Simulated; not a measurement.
Al (fcc), Σ17 (334) [1-10] symmetric tilt. One Fe atom replaces one Al atom in a bicrystal of 49 atoms (one solute to 48 Å² of one boundary, a high coverage); atoms relaxed, cell held. Energies count from the site farthest from both boundaries, which lies only 4.3 Å away; negative means that the solute is drawn to the site. The cell is neutral. k-points: Γ-centred 2×11×2 mesh; occupations: Fermi-Dirac, 0.10 eV; spin-polarised, moments started parallel. Spin-orbit coupling is left out.

Sites tried, by distance from the nearest boundary plane (Å): 0.00, 0.09, 1.10, 1.33.

Q: Does Fe segregate by PBE run with an electronic-structure code, and with what energy at each site?

A: 0.00 Å: -0.36 eV; 0.09 Å: -0.11 eV; 1.10 Å: -0.53 eV; 1.33 Å: -0.59 eV. The most favoured site tried binds it by 0.59 eV.
